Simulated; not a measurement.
For Hg (R-3m, No. 166), LDA (PAW) gives:

| Quantity | Value |
|---|---|
| lattice parameter a | 3.512 Å |
| c axis length | 6.374 Å |
| cohesive energy | 0.98 eV/atom |

**Question.** What does r²SCAN (plane waves, PAW) give for the same quantities?

**Answer.** 
- lattice constant a: 3.945 Å (goes up by 12 %)
- lattice parameter c: 6.000 Å (drops by 5.9 %)
- cohesive energy: 0.46 eV/atom (drops by 0.52 eV/atom)

Changes are worked out from the printed values.

Unless a cell is named, each level is at its own relaxed cell (LDA 22.69, r²SCAN 26.95 Å³/atom).

Levels without +SOC leave out spin–orbit coupling, which shifts energies and cells of such heavy elements.

Caveats: the relaxation could not lower the start's symmetry, so the cell can be a saddle point above a distorted one (LDA, r²SCAN). The program's density-functional and Hartree–Fock values are scalar-relativistic unless marked +SOC, with PAW data made under PBE.
